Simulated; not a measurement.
**Ir, response to strain**

Base system: Ir in the fcc (Cu type) structure (space group Fm-3m, No. 225; relaxed with 0.1 eV smearing).

Space group Fm-3m (No. 225); a = b = c = 3.8311 Å, α = β = γ = 90.00°

| atom | site | symmetry | x | y | z |
|---|---|---|---|---|---|
| Ir | 4a | m-3m | 0.0000 | 0.0000 | 0.0000 |
(The calculation used a cell of 1 atom; values per cell refer to that cell.)

Strains are applied to the cell and any free atomic positions relax.

All numbers come from PBEsol (PAW; 420 eV plane waves; no spin-orbit coupling).

Candidates:
(a) isotropic strain −1.50 %
(b) isotropic strain −0.50 %
(c) isotropic strain −3.00 %

Notes on the quantities. energy relative to the base: free energy F.

### Question
Order them by energy relative to the base, highest first.

### Answer
(c) isotropic strain −3.00 % (+155 meV/atom), (a) isotropic strain −1.50 % (+36 meV/atom), (b) isotropic strain −0.50 % (+3.9 meV/atom)

No phonon test of stability was made. All final runs are without spin polarisation.
